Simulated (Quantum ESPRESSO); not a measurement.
Troubleshooting Quantum ESPRESSO: a failed run on Sr5Ir3O11 (C2, 19 atoms in the cell). The aim is a self-consistent single point with DFT, PBEsol, plane waves, GBRV 1.5 ultrasoft (PBESOL) pseudopotentials.

The input file:

```fortran
&control
  calculation = 'scf'
  prefix = 'Sr5Ir3O11'
  outdir = './tmp'
  pseudo_dir = './'
  verbosity = 'high'
  tprnfor = .true.
  tstress = .true.
/
&system
  ibrav = 0
  nat = 19
  ntyp = 3
  ecutwfc = 40
  ecutrho = 320
  occupations = 'smearing'
  smearing = 'marzari-vanderbilt'
  degauss = 0.0073499
  nspin = 2
  starting_magnetization(2) = 0.067
  celldm(1) = 7.510467
/
&electrons
  conv_thr = 1e-10
  mixing_beta = 0.2
/
ATOMIC_SPECIES
Sr    87.6200  sr_pbesol_v1.uspp.F.UPF
Ir   192.2170  ir_pbesol_v1.2.uspp.F.UPF
O     15.9990  o_pbesol_v1.2.uspp.F.UPF
ATOMIC_POSITIONS crystal
Sr    0.9807900000    0.9849500000    0.7300300000
Sr    0.0150500000    0.0192100000    0.2699700000
Sr    0.4829600000    0.5103600000    0.8893000000
Sr    0.4896400000    0.5170400000    0.1107000000
Sr    0.0001700000    0.9998300000    0.5000000000
Ir    0.9919100000    0.0080900000    0.0000000000
Ir    0.4949700000    0.4953700000    0.6228700000
Ir    0.5046300000    0.5050300000    0.3771300000
O     0.4999100000    0.5000900000    0.5000000000
O     0.9923000000    0.0039000000    0.8758600000
O     0.9961000000    0.0077000000    0.1241400000
O     0.4952900000    0.4969300000    0.7440300000
O     0.5030700000    0.5047100000    0.2559700000
O     0.9680900000    0.5099300000    0.0000400000
O     0.4900700000    0.0319100000    0.9999600000
O     0.9899400000    0.4425000000    0.6205900000
O     0.5575000000    0.0100600000    0.3794100000
O     0.4424900000    0.9901700000    0.6206800000
O     0.0098300000    0.5575100000    0.3793200000
K_POINTS automatic
5 5 1  0 0 0
CELL_PARAMETERS angstrom
   2.7874100000    -2.8330100000     0.0000000000
   2.7874100000     2.8330100000     0.0000000000
  -0.0849990000     0.0000000000    16.7701050000
```

Output, abridged:

```
 %%%%%%%%%%%%%%%%%%%%%%%%%%%%%%%%%%%%%%%%%%%%%%%%%%%%%%%%%%%%%%%%%%%%%%%%%%%%%%
     Error in routine cell_base_init (2):
     lattice parameter specified twice
 %%%%%%%%%%%%%%%%%%%%%%%%%%%%%%%%%%%%%%%%%%%%%%%%%%%%%%%%%%%%%%%%%%%%%%%%%%%%%%

     stopping ...
```

Question: From the messages shown, name the fault and mend the input.

Answer: The fault is the cell or its scale given twice. CELL_PARAMETERS in angstrom already sets the scale, so celldm(1) may not be given as well, even though its value agrees with the length of the first cell vector. To fix it, remove celldm(1) and keep CELL_PARAMETERS, which ibrav = 0 needs. The program stopped before any SCF iteration.

The sound input it was made from differs as follows (other fixes are possible):
```diff
-  celldm(1) = 7.510467
```

With that input, the run converged in 27 iterations: free energy E − TS -17017.9812 eV; Fermi level (on the code's own zero) 11.26 eV; pressure -7.00 GPa; largest force (vector length) 0.305 eV/Å; size of the cell's spin moment 1.95 μB (DFT, PBEsol, plane waves, GBRV 1.5 ultrasoft (PBESOL) pseudopotentials).

On the sound input: the starting cell comes from a database of computed structures (which also holds hypothetical and non-ambient phases and stackings), without a prior relaxation at this level. The three Ir atoms were started with parallel moments, and no other magnetic order was tried. Spin–orbit coupling, which is strong in iridates, is left out. With a pressure of about -7 GPa the cell is away from its equilibrium volume at this level. Without a gap this mesh is coarse (it stands for a supercell whose shortest vector is 17 Å).
